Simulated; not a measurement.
Structures of equal composition on the (111) surface of fcc Pd: a pseudomorphic layer of Re in the host's stacking; a pseudomorphic layer of Re in the other hollow. The slabs share one bottom face, and each structure is named by its start. These are constructed structures in small cells; real faces may alloy, dewet or reconstruct in larger ones, and not all known structures of the face are among them. Slabs of six Pd planes (about 11 Å) with the Re layer on top of them, Fermi-Dirac smearing of 0.1 eV. Bottom of the slabs: a bare face, its two planes held. Relaxed from the named starts with such symmetry as they have, on meshes of like density; energies extrapolated to zero smearing; no spin-orbit coupling, no U. Spin-polarised runs, if any, are marked in brackets, and their order is one that fits the cell; the others ran without spin.

Calculation: PBE (plane waves to 420 eV, PAW).

Task: Order them by energy per 1x1 cell (lowest first) at the level PBE.

Result: a pseudomorphic layer of Re in the host's stacking (0.000 eV), a pseudomorphic layer of Re in the other hollow (0.047 eV)
